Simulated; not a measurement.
Defect: N vacancy in Ta3N5 (Cmcm), charge state +3. Method: PBE, PAW (plane waves to 420 eV).

96-site cell at the relaxed PBE lattice, the Γ point alone, smearing 0.01 eV, spin-restricted, no finite-size correction. Static, classical nuclei. Spin-orbit coupling is left out. The charge state is imposed; whether it is stable for some Fermi level was not computed. Forms of the defect that were not tried may lie lower. The start lies 0.42 eV above the lowest site run (PBE).

Barriers: single points on a 2×2×2 k-point mesh shifted by half a step at the bands' geometries (they differ from the bands' own by up to 0.18 eV, and are uncertain by about as much).

The step: one N atom jumps into the vacancy from a nearby N site. Atoms about the jump, Cartesian Å from the middle of the jump, before and after:

```
atom     x0     y0     z0     x1     y1     z1
----  -----  -----  -----  -----  -----  -----
N1     0.85  -0.25   0.72  -0.85   0.25  -0.72
Ta2   -0.96  -1.13   1.02  -1.21  -0.97   0.90
Ta3    1.21   0.81  -1.03   0.99   0.92  -1.23
N4    -0.96  -2.38  -0.54  -0.96  -2.48  -0.47
N5    -0.96   0.18   2.77  -0.85   0.25   2.52
N6     0.93  -0.91  -2.33   0.99  -0.97  -2.47
N7    -2.77  -0.25   0.72  -2.98  -0.36   0.90
N8     1.03   2.69  -0.45   0.99   2.71  -0.47
Ta9   -0.96  -1.69  -2.46  -0.95  -1.61  -2.31
Ta10  -3.13   0.81  -1.03  -2.92   0.85  -1.09
N11    3.01   0.31  -0.89   2.84   0.25  -0.72
Ta12   0.96   0.83   2.90   0.99   0.92   3.03
N13    0.91   1.72  -2.89   0.99   1.77  -2.95
N14    0.95   2.67   2.27   0.99   2.71   2.28
N15   -0.96  -2.53   2.31  -0.95  -2.48   2.28
N16   -2.85  -0.91  -2.33  -2.89  -0.98  -2.43
N17   -2.95   2.69  -0.45  -2.92   2.68  -0.46
Ta18   2.96  -0.97   0.95   3.19  -0.97   0.90
N19    2.90   0.24   2.68   2.84   0.25   2.52
```

**Question.** Where do these atoms stand at the saddle point, and how high is it?

**Answer.** 
| atom | x | y | z |
|---|---|---|---|
| N1 | -0.18 | 0.20 | -0.06 |
| Ta2 | -1.18 | -1.07 | 0.93 |
| Ta3 | 1.17 | 0.93 | -1.18 |
| N4 | -1.10 | -2.47 | -0.52 |
| N5 | -0.96 | 0.17 | 2.72 |
| N6 | 0.99 | -0.95 | -2.44 |
| N7 | -2.95 | -0.28 | 0.78 |
| N8 | 1.20 | 2.77 | -0.52 |
| Ta9 | -0.92 | -1.67 | -2.39 |
| Ta10 | -3.13 | 0.83 | -1.05 |
| N11 | 2.95 | 0.24 | -0.75 |
| Ta12 | 0.92 | 0.89 | 2.99 |
| N13 | 0.91 | 1.78 | -2.98 |
| N14 | 0.91 | 2.68 | 2.24 |
| N15 | -0.78 | -2.50 | 2.31 |
| N16 | -2.85 | -0.92 | -2.34 |
| N17 | -2.92 | 2.68 | -0.45 |
| Ta18 | 3.20 | -0.99 | 0.94 |
| N19 | 2.82 | 0.24 | 2.51 |
It lies 0.77 eV above the start and 0.60 eV above the end. The program found a first-order saddle point.
